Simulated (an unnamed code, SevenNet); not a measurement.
For Ca₂ZnN₂ (I4/mmm, No. 139), the machine-learned potential SevenNet-l3i5 (trained on PBE and PBE+U data) gives:

| Item | Result |
|---|---|
| equilibrium lattice constant a | 3.599 Å |
| c axis length | 12.622 Å |
| bulk modulus B0 | 72.4 GPa |

### Question
What does r²SCAN in the unnamed code (PAW) give for the same quantities?

### Answer

- lattice constant a: 3.572 Å (shrinks by 0.8 %)
- lattice parameter c: 12.500 Å (falls by 1.0 %)
- bulk modulus: 86.7 GPa (grows by 20 %)

Changes are worked out from the printed values.

Unless a cell is named, each level is at its own relaxed cell (SevenNet-l3i5 16.35, r²SCAN 15.95 Å³/atom).

Caveats: the bulk modulus is −V dP/dV from two relaxed cells at ±2 % in volume (r²SCAN). The unnamed code's density-functional and Hartree–Fock values are scalar-relativistic unless marked +SOC, with PAW data made under PBE.

The unnamed code is a quantum-chemistry and plane-wave program.
